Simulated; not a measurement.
Model: beta-cristobalite SiO2(100) with geminal silanols, 2x2 cell, lowest Si atoms H-capped and held; cell 10.3 x 10.3 Å; in-plane lattice constant set by hand; about 5 Å thick over its heavy atoms, 20 atoms held. Calculation: PBE-D3(BJ) (plane waves to 420 eV, PAW). k mesh 1 x 1 x 1. Some slab states, those with an expected open shell, are spin-polarised and the others are not. No spin-orbit coupling. Results hold for this slab, coverage and mesh. All energies are electronic energies at 0 K, without vibrations. Relaxed states are local minima reached from one prepared geometry each.

One Br a cell is brought to beta-cristobalite SiO2(100) with geminal silanols. Relaxed result near the molecule:

```csv
atom,x (Å),y (Å),z (Å)
H(41),1.514,4.339,7.104
O(44),4.091,0.598,6.829
H(45),3.130,0.425,6.611
H(49),6.386,4.460,7.283
H(51),3.095,5.704,6.575
Br(a0),3.948,2.934,7.930
```

**Question.** What is the adsorption energy against the free Br and the slab before, and how much of it is dispersion?

**Answer.** -0.59 eV (negative: bound); the D3 term gives -0.22 eV of it, the free Br being spin-polarised. Its closest contact to the surface is Br(a0) to O(44) at 2.59 Å.

The cristobalite slab is an idealised model of a hydroxylated silica surface, not a relaxed bulk phase.
